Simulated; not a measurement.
A run: Pb with a change (biaxial strain +1.50 %, plane normal [001], relaxed out of plane); PBE (plane waves to 420 eV, PAW, no SOC).

Input:

Input:
```yaml
crystal:
  lattice:
    - [3.6172782375, 0, 0]
    - [0, 3.6172782375, 0]
    - [1.8086391188, -1.8086391188, 2.5011019275]
  atoms:
    - { symbol: Pb, position: [0, 0, 0] }
basis: { ecutwfc: 420, ecutrho_ratio: 4, xc_grid: 2, fft_grid_basis: typed }
kpoints: { mp_grid: { grid: [23, 23, 23] } }
hamiltonian:
  xc: pbe
  dispersion: none
  pseudopotentials: { kind: paw }
scf: { occupations: { method: fermi_dirac, width: 0.1 } }
relax: { f_tol: 0.005, max_steps: 50, cell: { stress_tol: 0.01, fix: [a, b, gamma] } }
output: { forces: true, stress: true }
checkpoint: { write: state.ck, write_every: 1000 }
```

Output (explanatory and most iteration lines left out):

```
Relaxation: its limit of steps is 50 (relax.max_steps)
Pseudopotential: Pb, paw, valence charge 14
Crystal: 1 atoms, lattice volume = 32.726 Å³
Basis set: ecut = 420 eV, 629 PW (Γ), exchange–correlation on 50×50×48 points (8 copies of the dense FFT grid, shifted against one another)
Bands: 11, of which v1, the nominal top of the filled ones, is band 7 counted from 1 (6 counted from 0)
Symmetry: 16 space group operations
Space group: I4/mmm (ITA 139), of the structure as read, at distance tolerance 3.2e-5 Å
k-points: 936 of 12167
Functional: x = pbe(κ = 0.804, μ = 0.2195149727645171), c = pbe(β = 0.06672455060314922)
SCF iter   1: F=—  HF=-11906.421621 eV  |F-HF|=—  |Δ(HF+E_count)|=         —  Δρ=5.11e-4  dr2=6.13e-5  ethr=1.77e-3  ⟨swp⟩=5.5  Hψ=67278  notcnv=0
SCF iter   2: F=—  HF=-11906.421171 eV  |F-HF|=—  |Δ(HF+E_count)|=   4.51e-4  Δρ=3.72e-4  dr2=1.97e-5  ethr=4.38e-7  ⟨swp⟩=2.3  Hψ=24644  notcnv=0
SCF 1 converged in 6 iterations: F = -11906.421201 eV  dr2 = 4.39e-10
relax step   1: F+E_penalty+E_count = -11906.42120067 eV  Δ(F+E_penalty+E_count) = +0.000e0 eV  max|allowed force component| = 0.000e0 eV/Å  Δτ_max = 0.0000 Å  P = -0.825 GPa  Ω = 32.726 Å³  fix = [a, b, gamma]  reactions: a -0.903, b -0.903 GPa  (6 SCF iters, dr2 threshold 1.00e-7 eV, accepted)
[... steps on the carried basis left out ...]
relax step   4: F+E_penalty+E_count = -11906.42229252 eV  Δ(F+E_penalty+E_count) = +9.722e-7 eV  max|allowed force component| = 0.000e0 eV/Å  Δτ_max = 0.0000 Å  P = -0.268 GPa  Ω = 32.241 Å³  energy of the carried Pulay correction = +6.613e-5 eV  fix = [a, b, gamma]  reactions: a -0.402, b -0.402 GPa  (3 SCF iters, dr2 threshold 5.07e-10 eV, accepted)
Crystal: 1 atoms, lattice volume = 32.241 Å³
SCF iter   1: F=—  HF=-11906.422227 eV  |F-HF|=—  |Δ(HF+E_count)|=         —  Δρ=2.46e-5  dr2=3.55e-8  ethr=5.44e-8  ⟨swp⟩=3.1  Hψ=97900  notcnv=0
SCF iter   2: F=—  HF=-11906.422228 eV  |F-HF|=—  |Δ(HF+E_count)|=   9.30e-7  Δρ=1.15e-5  dr2=6.57e-9  ethr=2.53e-10  ⟨swp⟩=2.6  Hψ=16938  notcnv=0
SCF 5 converged in 5 iterations: F = -11906.422228 eV  dr2 = 2.61e-14
SCF converged after 5 iterations
Free energy (F): -11906.422228 eV
Internal energy: -11906.404437 eV  (E = F + TS)
E sigma→0 (E₀):  -11906.413332 eV
Entropy (-TS):   -0.017791 eV (-17.791 meV/atom)
Fermi energy:    10.107304 eV
--- Forces (eV/Å), atoms counted from 1 ---
  atom   1  Pb    -0.00000000    -0.00000000     0.00000000
--- Stress (GPa, compression-positive) ---
       -0.402795      -0.000000       0.000000
       -0.000000      -0.402795      -0.000000
        0.000000      -0.000000      -0.002063
  P = ⅓ Tr σ = -0.2692 GPa (-2.692 kbar)
--- Relaxed structure (4 steps of the walk, 4 accepted, 1 SCFs on fresh bases) ---
  cell:  # Å, volume = 32.2411 Å³
    - [3.6172782375, 1.807104772755276e-22, -3.6156903270668764e-11]
    - [1.8071047971154502e-22, 3.6172782375, 3.6156903514377504e-11]
    - [1.8086391187746294, -1.8086391187746294, 2.4640334510707502]
  atoms:
    - { symbol: Pb, position: [0.0, 0.0, 0.0] }
```

Whether these cells are dynamically stable was not tested. The cell was made from Pb in the fcc (Cu type) structure (space group Fm-3m, No. 225) by this change: biaxial strain +1.50 %, plane normal [001], relaxed out of plane.
